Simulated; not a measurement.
# SrO with two functionals, tensor shear ε_yz = +2.01 %

Start from SrO in the rock salt structure (space group Fm-3m, No. 225; a = 5.195 Å). Axes: x, y, z lie along the cube axes.

(Cell as relaxed with PBE.)

Levels (PAW): PBE (420 eV, without spin-orbit coupling); PBEsol (420 eV, no spin-orbit coupling).

Each level relaxes its own structure.

| base | PBE | PBEsol |
|---|---|---|
| volume per atom | 17.53 Å³ | 16.80 Å³ |
| lattice parameter a | 5.195 Å | 5.122 Å |
| band gap | 3.33 eV | 3.20 eV |

One thing is altered: tensor shear ε_yz = +2.01 % (engineering shear γ = 0.0402), atoms relaxed at fixed cell.

```json
[
 {"quantity": "valence-band top at Γ (three highest levels, from the VBM)", "PBE": "0.00, -0.05, -0.09 eV", "PBEsol": "…"},
 {"quantity": "stress (xx, yy, zz, yz, xz, xy; compression positive)", "PBE": "(-0.08, 0.03, 0.03, -2.19, 0.00, 0.00) GPa", "PBEsol": "…"},
 {"quantity": "smallest direct gap", "PBE": "3.36 eV", "PBEsol": "…"},
 {"quantity": "shift of the gap caused by the change", "PBE": "-0.06 eV", "PBEsol": "…"}
]
```

Task: What does PBEsol give?

Result: 
- valence-band top at Γ (three highest levels, from the VBM), PBEsol: 0.00, -0.05, -0.09 eV
- stress (xx, yy, zz, yz, xz, xy; compression positive), PBEsol: (-0.08, 0.03, 0.03, -2.21, 0.00, 0.00) GPa
- smallest direct gap, PBEsol: 3.21 eV
- shift of the gap caused by the change, PBEsol: -0.05 eV

PBE's smallest direct gap lies 0.15 eV above PBEsol's; the two agree on the valence-band top at Γ. Neither level is exact; PBEsol is the comparison here, not a measurement.

The cells carry an imposed strain or load. Stability against distortions was not tested.
